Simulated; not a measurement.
Pressure series in NiCl2

Start from NiCl2 (space group R-3m, No. 166; ferromagnetic; layered, stacked along the Cartesian z axis).

```
CELL_PARAMETERS angstrom
      1.72461     0.99571     5.72831
     -1.72461     0.99571     5.72831
      0.00000    -1.99141     5.72831
ATOMIC_POSITIONS crystal
  Ni 0.00000 0.00000 0.00000
  Cl 0.25658 0.25658 0.25658
  Cl 0.74342 0.74342 0.74342
```

Cell and atoms are relaxed at each pressure.

Method: r2SCAN+rVV10, no SOC.

Candidates:
(a) pressure −1 GPa
(b) pressure 0.3 GPa
(c) pressure 0.7 GPa
(d) pressure 5 GPa

Before the change:

- Smallest direct gap: 2.43 eV

### Question
Order them by smallest direct gap, lowest first.

### Answer
(d) pressure 5 GPa (2.16 eV), (c) pressure 0.7 GPa (2.40 eV), (b) pressure 0.3 GPa (2.42 eV), (a) pressure −1 GPa (2.46 eV)

Load acts through the strain it causes; cell and atoms are relaxed under it. Stability against distortions was not tested. Competing high-pressure phases were not computed. No Hubbard U is applied and the magnetic state is the run's own (NiCl2 ferromagnetic); small cells can't hold the antiferromagnetic order that many such compounds have, so gaps and moments can be off. Where the two band edges lie in opposite spin channels, the gap is a spin-flip gap.
